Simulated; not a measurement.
Si under a change: biaxial strain +0.50 %, plane normal [001], relaxed out of plane

Consider Si in the diamond structure (space group Fd-3m, No. 227; a = 5.4703 Å). Axes: x, y, z lie along the cube axes.

It is then changed as follows: tensile biaxial strain of 0.50 % in the plane normal to [001], as in epitaxy on a mismatched substrate; the out-of-plane cell vector and the atoms relax.

All numbers come from PBE, scalar-relativistic without spin-orbit coupling. Γ-centred 10×10×10 mesh, Fermi–Dirac width 0.05 eV.

- Volume per atom = 20.59 Å³ (base 20.46 Å³)
- Shortest interatomic distance = 2.374 Å (base 2.369 Å)
- Energy relative to the base (free energy F) = +0.5 meV/atom
- Pressure (mean of the normal stresses, compression positive) = -0.55 GPa (base 0.00 GPa)
- Band gap = 0.53 eV (base 0.61 eV)
- Gap character = indirect, Γ → Γ–M (87 % along)
- Smallest direct gap = 2.49 eV (base 2.55 eV)
- Electron mass = 0.93 mₑ along k, 0.20 mₑ across (off the special points) (base 0.94 mₑ along k, 0.20 mₑ across (off the special points))
- Hole mass = 0.15 mₑ out of plane, 0.27 mₑ in plane (at Γ)
- Valence-band top at Γ (three highest levels, from the VBM) = 0.00, -0.06, -0.06 eV (base 0.00, 0.00, 0.00 eV)
- Out-of-plane strain = -0.37 %
- Mean in-plane stress (compression positive) = -0.8 GPa

Final structure (turned so that z lies along the plane normal):

```
CELL_PARAMETERS angstrom
      3.88743     0.00000     0.00000
      0.00000     3.88743     0.00000
      1.94372    -1.94372     2.72493
ATOMIC_POSITIONS crystal
  Si 0.00000 0.00000 0.00000
  Si 0.75000 0.75000 0.50000
```

Masses are band curvatures over ±0.01 Å⁻¹ around the edge. Along k means along the line from Γ to the band edge. Stability against distortions was not tested. k-point labels follow each cell's own Brillouin zone.
